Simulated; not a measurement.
**Pressure series in LaN**

Start from LaN in the rock salt structure (space group Fm-3m, No. 225; a model cell).

```xyz
2
Lattice="0.0000 2.6257 2.6257 2.6257 0.0000 2.6257 2.6257 2.6257 0.0000" Properties=species:S:1:pos:R:3 pbc="T T T"
La     2.6257     2.6257     2.6257
N      0.0000     0.0000     0.0000
```

Cell and atoms are relaxed at each pressure.

Computed with PBEsol (plane waves to 420 eV, PAW, without spin-orbit coupling).

```tsv
pressure (GPa)	volume per atom (Å³/atom)
-2	18.392
-1	18.245
0	18.103
0.3	18.062
0.7	18.008
1.5	17.898
3	17.703
5	?
7.5	17.167
```

Q: Fit the third-order Birch–Murnaghan form P(V) = (3B₀/2)[(V₀/V)^(7/3) − (V₀/V)^(5/3)]·[1 + (3/4)(B₀′ − 4)((V₀/V)^(2/3) − 1)] (squares taken in P) to the rows shown and predict the withheld row.

A: Least squares on the printed values gives V₀ = 18.103 Å³/atom, B₀ = 130 GPa, B₀′ = 3.3; this predicts 17.457 Å³/atom, and the run gives 17.456 Å³/atom, in agreement.

Load acts through the strain it causes; cell and atoms are relaxed under it. No phonon test of stability was made. Competing high-pressure phases were not computed. The base started in P3_121 and relaxed to Fm-3m at this level. The final runs are not spin-polarised.

The program is a code for electronic structure.
